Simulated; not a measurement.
Short convergence ladders for ScBi (Fm-3m, 2 atoms in the cell)

```yaml
crystal:
  lattice:
    - [0.00000, 3.00306, 3.00306]
    - [3.00306, 0.00000, 3.00306]
    - [3.00306, 3.00306, 0.00000]
  atoms:
    - { symbol: Sc, position: [0.50000, 0.50000, 0.50000] }
    - { symbol: Bi, position: [0.00000, 0.00000, 0.00000] }
```

Base method: LDA (PW92), default PAW files made with PBE (plane waves).

Base settings: basis.ecutwfc = 30.9 Ry; kpoints.mp_grid.grid = 10 10 10; hamiltonian.xc = lda; hamiltonian.pseudopotentials = {kind: paw} (the program's default PAW files); scf.occupations.method = gaussian; scf.occupations.width = 0.0073 Ry.

Core times come from one kind of shared machine, to one figure; runs under 30 s give none.

**Zone-centre phonons against the cutoff**

In this ladder: phonons.method = dfpt.

The mesh stays at the base's, so the ladder's end is converged at best in this setting alone.

Frequencies are those of the unrelaxed cell, without the LO-TO term of polar crystals.

Only quantities that move along the ladder and can be compared are tabulated.

```tsv
basis.ecutwfc	highest zone-centre frequency (cm⁻¹)
15.4 Ry	173.7
18.4 Ry	190.2
21.7 Ry	178.0
26.1 Ry	177.9
30.9 Ry	178.1
37.1 Ry	178.1
46.3 Ry	178.0
```

Coarsest basis.ecutwfc that holds the highest zone-centre frequency within 2 cm⁻¹ of the last step, with all finer ones: 21.7 Ry; the step before is off by 12 cm⁻¹.

**The q mesh of the phonons**

In this ladder: kpoints.mp_grid.grid = 12 12 12; phonons.method = dfpt.

Only quantities that move along the ladder and can be compared are tabulated.

Thermal sums run over frequencies interpolated from this q mesh.

```csv
phonons.qmesh,zero-point energy (meV/atom),vibrational free energy at 300 K (meV/atom),core time / last (rough)
1 1 1,21.29,-53.80,0.02
2 2 2,21.98,-51.65,0.09
3 3 3,22.13,-51.95,0.3
4 4 4,22.16,-51.57,1
```

Coarsest phonons.qmesh that holds the vibrational free energy at 300 K within 2 meV/atom of the last step, with all finer ones: 2 2 2, at about 0.09 of the last step's time; the step before is off by 2.2 meV/atom.

Coarsest phonons.qmesh that holds the zero-point energy within 0.5 meV/atom of the last step, with all finer ones: 2 2 2, at about 0.09 of the last step's time; the step before is off by 0.86 meV/atom.

On the base run: the starting cell comes from a database of computed structures (which also holds hypothetical and non-ambient phases and stackings), without a prior relaxation at this level. Its lattice was rescaled by up to half a per cent. In the base run, with a pressure of about -4 GPa the cell is away from its equilibrium volume at this level.

Keys are those of the program.
